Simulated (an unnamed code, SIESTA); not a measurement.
## Ba2PdO3 (Immm, 6 atoms in the cell) computed with different codes at matched settings

Self-consistent single point.

```xyz
6
Lattice="-1.9397 2.0575 6.6857 1.9397 -2.0575 6.6857 1.9397 2.0575 -6.6857" Properties=species:S:1:pos:R:3 pbc="T T T"
Ba     0.0000     0.0000     8.6285
Ba     0.0000     0.0000     4.7430
Pd     0.0000     0.0000     0.0000
O      0.0000     0.0000    11.3095
O      0.0000     0.0000     2.0620
O      0.0000     2.0575     0.0000
```

Shared settings, as the unnamed code writes them: kpoints.mp_grid.grid = 6 6 6; magnetization.spin_orbit = true; scf.occupations.method = fermi_dirac; scf.occupations.width = 0.1 eV. Potentials and cutoffs stand in the table.

```json
[
 {"code": "SIESTA", "model": "GGA PBEsol with spin-orbit coupling, numerical atomic orbitals TZP, PseudoDojo PBEsol fully relativistic norm-conserving potentials (rewritten from UPF to PSML)", "pressure (GPa)": "–", "largest force (eV/Å)": "0.551", "cutoff": "grid 400 Ry"},
 {"code": "unnamed code", "model": "PBEsol with spin-orbit coupling, PAW files made with PBE", "pressure (GPa)": "-4.35 without Pulay correction, -4.06 with it", "largest force (eV/Å)": "0.056", "cutoff": "default"}
]
```

Size of the force on each atom (eV/Å): Sizes of forces hide their directions.

| code | Ba1 | Ba2 | Pd3 | O4 | O5 | O6 |
|---|---|---|---|---|---|---|
| SIESTA | 0.551 | 0.551 | 0.000 | 0.318 | 0.318 | 0.000 |
| unnamed code | 0.056 | 0.056 | 0.000 | 0.010 | 0.010 | 0.000 |

A dash marks a value that a program does not give, or that is left out as unsure.

The spread over the programs that give each value: largest force within 0.495 eV/Å.

SIESTA uses small atom-centred bases, whose incompleteness enters pressures, forces and empty levels differently from a plane-wave cutoff. The two runs differ in basis and potentials too, so the tenfold gap in the largest force is not a difference between the programs alone.

The starting cell comes from a database of computed structures (which also holds hypothetical and non-ambient phases and stackings), without a prior relaxation at this level.

Keys are those of the unnamed code.
